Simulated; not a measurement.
Base system: GaN in the zinc blende structure (space group F-43m, No. 216; a = 4.549 Å). Axes: x, y, z lie along the cube axes.

It is then changed as follows: tensile biaxial strain of 0.59 % in the plane normal to [001], as in epitaxy on a mismatched substrate; the out-of-plane cell vector and the atoms relax.

Levels (PAW): PBE (420 eV, scalar-relativistic without spin-orbit coupling); r2SCAN (500 eV, scalar-relativistic without spin-orbit coupling); HSE06 (420 eV, no SOC); PBE+SOC (420 eV, noncollinear with spin-orbit coupling).

One geometry, relaxed with PBE, under each level:

The valence-band top lists the three highest levels at Γ (Kramers pairs under SOC), from the VBM.

```json
[
 {"level": "PBE", "band gap": "1.47 eV", "lowest conduction level above the VBM at special points": "Γ 1.47 eV; M 3.26 eV; X 3.33 eV; N 4.37 eV", "valence-band top at Γ": "0.00, -0.05, -0.05 eV", "electron mass": "0.14 mₑ (at Γ)", "hole mass": "0.14 mₑ out of plane, 0.89 mₑ in plane (at Γ)", "pressure": "-0.96 GPa"},
 {"level": "r2SCAN", "band gap": "1.87 eV", "lowest conduction level above the VBM at special points": "Γ 1.87 eV; M 3.67 eV; X 3.75 eV; N 4.90 eV", "valence-band top at Γ": "–", "electron mass": "0.15 mₑ (at Γ)", "hole mass": "0.16 mₑ out of plane, 0.87 mₑ in plane (at Γ)", "pressure": "-7.08 GPa"},
 {"level": "HSE06", "band gap": "2.67 eV", "lowest conduction level above the VBM at special points": "Γ 2.67 eV; M 4.34 eV; X 4.41 eV", "valence-band top at Γ": "–", "electron mass": "–", "hole mass": "–", "pressure": "–"},
 {"level": "PBE+SOC", "band gap": "1.47 eV", "lowest conduction level above the VBM at special points": "Γ 1.47 eV; M 3.26 eV; X 3.33 eV; N 4.37 eV", "valence-band top at Γ": "0.00, -0.05, -0.06 eV", "electron mass": "0.14 mₑ (at Γ)", "hole mass": "0.14 mₑ out of plane, 0.87 mₑ in plane (at Γ)", "pressure": "-0.98 GPa"}
]
```

Single points use the geometry relaxed with PBE. Their cutoffs differ, which shifts pressures a little. The spin-orbit shifts are approximate. Masses are band curvatures over ±0.01 Å⁻¹ around the edge. No phonon test of stability was made. This is not the structure that GaN has at room temperature and ambient pressure. k-point labels follow each cell's own Brillouin zone.
